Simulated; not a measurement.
Start of a relaxation of (MgS)6/(ZnSe)6 zinc blende (001) superlattice on Ge (MgS held in this type, which need not be the stable form):

```yaml
crystal:
  lattice:
    - [4.07765, 0.00000, 0.00000]
    - [0.00000, 4.07765, 0.00000]
    - [0.00000, 0.00000, 34.09656]
  atoms:
    - { symbol: Mg, position: [0.00000, 0.00000, 0.00000] }
    - { symbol: S, position: [0.50000, 0.00000, 0.04142] }
    - { symbol: Mg, position: [0.50000, 0.50000, 0.08284] }
    - { symbol: S, position: [0.00000, 0.50000, 0.12425] }
    - { symbol: Mg, position: [0.00000, 0.00000, 0.16567] }
    - { symbol: S, position: [0.50000, 0.00000, 0.20709] }
    - { symbol: Mg, position: [0.50000, 0.50000, 0.24851] }
    - { symbol: S, position: [0.00000, 0.50000, 0.28992] }
    - { symbol: Mg, position: [0.00000, 0.00000, 0.33134] }
    - { symbol: S, position: [0.50000, 0.00000, 0.37276] }
    - { symbol: Mg, position: [0.50000, 0.50000, 0.41418] }
    - { symbol: S, position: [0.00000, 0.50000, 0.45560] }
    - { symbol: Zn, position: [0.00000, 0.00000, 0.49726] }
    - { symbol: Se, position: [0.50000, 0.00000, 0.53918] }
    - { symbol: Zn, position: [0.50000, 0.50000, 0.58109] }
    - { symbol: Se, position: [0.00000, 0.50000, 0.62301] }
    - { symbol: Zn, position: [0.00000, 0.00000, 0.66492] }
    - { symbol: Se, position: [0.50000, 0.00000, 0.70684] }
    - { symbol: Zn, position: [0.50000, 0.50000, 0.74876] }
    - { symbol: Se, position: [0.00000, 0.50000, 0.79067] }
    - { symbol: Zn, position: [0.00000, 0.00000, 0.83259] }
    - { symbol: Se, position: [0.50000, 0.00000, 0.87450] }
    - { symbol: Zn, position: [0.50000, 0.50000, 0.91642] }
    - { symbol: Se, position: [0.00000, 0.50000, 0.95833] }
```

Computed with PBE (plane waves to 420 eV, PAW). Spin–orbit coupling is left out. Its k-point mesh 6×6×1, Fermi–Dirac width 0.01 eV.

Held fixed: cell quantities a, b, angles; free forces relaxed under 0.02 eV/Å.

### Question
What does it relax into, and how much energy is released?

### Answer
The energy falls by 0.102 eV, and the end has space group Pmm2, which the start had and the run cannot lower.

```yaml
crystal:
  lattice:
    - [4.07765, 0.00000, 0.00000]
    - [0.00000, 4.07765, 0.00000]
    - [0.00000, 0.00000, 33.88814]
  atoms:
    - { symbol: Mg, position: [0.00000, 0.00000, 0.00268] }
    - { symbol: S, position: [0.50000, 0.00000, 0.04415] }
    - { symbol: Mg, position: [0.50000, 0.50000, 0.08557] }
    - { symbol: S, position: [0.00000, 0.50000, 0.12682] }
    - { symbol: Mg, position: [0.00000, 0.00000, 0.16817] }
    - { symbol: S, position: [0.50000, 0.00000, 0.20944] }
    - { symbol: Mg, position: [0.50000, 0.50000, 0.25079] }
    - { symbol: S, position: [0.00000, 0.50000, 0.29205] }
    - { symbol: Mg, position: [0.00000, 0.00000, 0.33341] }
    - { symbol: S, position: [0.50000, 0.00000, 0.37467] }
    - { symbol: Mg, position: [0.50000, 0.50000, 0.41598] }
    - { symbol: S, position: [0.00000, 0.50000, 0.45712] }
    - { symbol: Zn, position: [0.00000, 0.00000, 0.49470] }
    - { symbol: Se, position: [0.50000, 0.00000, 0.53663] }
    - { symbol: Zn, position: [0.50000, 0.50000, 0.57854] }
    - { symbol: Se, position: [0.00000, 0.50000, 0.62051] }
    - { symbol: Zn, position: [0.00000, 0.00000, 0.66254] }
    - { symbol: Se, position: [0.50000, 0.00000, 0.70449] }
    - { symbol: Zn, position: [0.50000, 0.50000, 0.74652] }
    - { symbol: Se, position: [0.00000, 0.50000, 0.78848] }
    - { symbol: Zn, position: [0.00000, 0.00000, 0.83051] }
    - { symbol: Se, position: [0.50000, 0.00000, 0.87245] }
    - { symbol: Zn, position: [0.50000, 0.50000, 0.91451] }
    - { symbol: Se, position: [0.00000, 0.50000, 0.95644] }
```
